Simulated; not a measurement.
Input:

```
CELL_PARAMETERS angstrom
      2.50644     0.00000     0.00000
     -1.25322     2.17064     0.00000
      0.00000     0.00000     6.61469
ATOMIC_POSITIONS crystal
  B  0.33333 0.66667 0.25000
  B  0.66667 0.33333 0.75000
  N  0.33333 0.66667 0.75000
  N  0.66667 0.33333 0.25000
```

No spin polarisation.

Hole doping at 1.0×10^21 cm⁻³ (0.0360 per cell), with a uniform compensating background at fixed cell and a 300 K Fermi–Dirac width.

The values are results of PBE-D3(BJ), scalar-relativistic without spin-orbit coupling, not measurements. Γ-centred 27×27×9 mesh, Fermi–Dirac width 0.0259 eV.

Problem. Predict the Fermi level from band edge and gap between the host's bands.

Solution. The Fermi level relative to the doped band's edge (positive inside the band; to 0.05 eV) is +0.05 eV and the gap between the host's bands comes out as 4.27 eV.

Charged cell with a jellium background: band edges are those of the host's band count, energies are not comparable with the neutral cell, and many-body gap narrowing is missing. Stability against distortions was not tested. The cell was made from BN in the h-BN type structure (space group P6_3/mmc, No. 194; layered, stacked along the Cartesian z axis) by this change: holes 1.0×10^21 cm⁻³.
